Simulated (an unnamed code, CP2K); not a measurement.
An unnamed-code input for a self-consistent single point of N2 (P1, 8 atoms in the cell) (DFT, PBE, plane waves, PAW files):

Unnamed-code input:
```yaml
crystal:
  lattice:
    - [5.81510000, 0.00000000, 0.00000000]
    - [0.00000000, 5.81510000, 0.00000000]
    - [0.00000000, 0.00000000, 5.81510000]
  atoms:
    - { symbol: N, position: [0.07270600, 0.05583100, 0.07230100] }
    - { symbol: N, position: [0.43109200, 0.93376600, 0.55476900] }
    - { symbol: N, position: [0.57082600, 0.43379900, 0.93450400] }
    - { symbol: N, position: [0.93047200, 0.55890600, 0.43163000] }
    - { symbol: N, position: [0.94969200, 0.96481200, 0.95166900] }
    - { symbol: N, position: [0.53863800, 0.04056000, 0.45752800] }
    - { symbol: N, position: [0.45353800, 0.55552800, 0.04960400] }
    - { symbol: N, position: [0.05303500, 0.45679800, 0.54799600] }
basis:
  ecutwfc: 420.0
kpoints:
  mp_grid: { grid: [6, 6, 6] }
hamiltonian:
  xc: pbe
  pseudopotentials: { paw: { folder: ./paw }, kind: paw }
scf:
  occupations: { method: fermi_dirac, width: 0.02 }
output:
  forces: true
  eigenvalues: true
  stress: true
```

Q: Translate this input to CP2K.

A: One input that does it (others would too):

```
&GLOBAL
  PROJECT calc
  RUN_TYPE ENERGY_FORCE
  PRINT_LEVEL LOW
&END GLOBAL
&FORCE_EVAL
  METHOD Quickstep
  STRESS_TENSOR ANALYTICAL
  &DFT
    BASIS_SET_FILE_NAME BASIS_MOLOPT
    POTENTIAL_FILE_NAME GTH_POTENTIALS
    &QS
      METHOD GPW
      EPS_DEFAULT 1E-10
    &END QS
    &MGRID
      CUTOFF 400
      REL_CUTOFF 60
      NGRIDS 5
    &END MGRID
    &SCF
      SCF_GUESS ATOMIC
      EPS_SCF 1E-6
      MAX_SCF 100
      ADDED_MOS 8
      &DIAGONALIZATION
        ALGORITHM STANDARD
      &END DIAGONALIZATION
      &MIXING
        METHOD BROYDEN_MIXING
        ALPHA 0.3
        NBUFFER 12
      &END MIXING
      &SMEAR ON
        METHOD FERMI_DIRAC
        ELECTRONIC_TEMPERATURE [K] 232.09
      &END SMEAR
    &END SCF
    &KPOINTS
      SCHEME MONKHORST-PACK 6 6 6
      GAMMA_CENTERED T
    &END KPOINTS
    &XC
      &XC_FUNCTIONAL PBE
      &END XC_FUNCTIONAL
    &END XC
    &PRINT
      &MO
        EIGENVALUES T
        OCCUPATION_NUMBERS T
        NDIGITS 8
        FILENAME mo
        &EACH
          QS_SCF 0
        &END EACH
        ADD_LAST NUMERIC
      &END MO
      &MULLIKEN OFF
      &END MULLIKEN
    &END PRINT
  &END DFT
  &SUBSYS
    &CELL
      A 5.81510000 0.00000000 0.00000000
      B 0.00000000 5.81510000 0.00000000
      C 0.00000000 0.00000000 5.81510000
      PERIODIC XYZ
    &END CELL
    &COORD
      SCALED
      N        0.07270600     0.05583100     0.07230100
      N        0.43109200     0.93376600     0.55476900
      N        0.57082600     0.43379900     0.93450400
      N        0.93047200     0.55890600     0.43163000
      N        0.94969200     0.96481200     0.95166900
      N        0.53863800     0.04056000     0.45752800
      N        0.45353800     0.55552800     0.04960400
      N        0.05303500     0.45679800     0.54799600
    &END COORD
    &KIND N
      BASIS_SET DZVP-MOLOPT-SR-GTH
      POTENTIAL GTH-PBE-q5
    &END KIND
  &END SUBSYS
  &PRINT
    &FORCES ON
    &END FORCES
    &STRESS_TENSOR ON
    &END STRESS_TENSOR
  &END PRINT
&END FORCE_EVAL
```

Basis settings and potentials, where a program has them, do not carry over. This input uses DFT PBE, GPW, DZVP-MOLOPT-SR-GTH basis, GTH-PBE potentials (GTH_POTENTIALS).

The starting cell comes from a database of computed structures (which also holds hypothetical and non-ambient phases and stackings), without a prior relaxation at this level. For this run, on top of that: atoms moved at random.
